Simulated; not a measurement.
A. CaO in the rock salt structure
B. NaI in the rock salt structure
C. PbTe (rock salt, Fm-3m)
D. KCl (rock salt, Fm-3m)

Unless called populations, κ holds the coherence term between modes besides the Boltzmann populations.

**Question.** Rank these crystals by direction-averaged lattice thermal conductivity at 300 K, highest first (the phonon Boltzmann equation with three-phonon and isotope scattering, PBEsol functional, plane-wave PAW).

**Answer.** A (26 W/(m K)), D (9.4 W/(m K)), C (3.2 W/(m K)), B (2.4 W/(m K))

 Spin-orbit coupling is not included.

Supercell, cutoff and meshes were set by a common rule and not converged for this crystal in particular.

The PAW data sets were generated under PBE and serve the other functionals too.
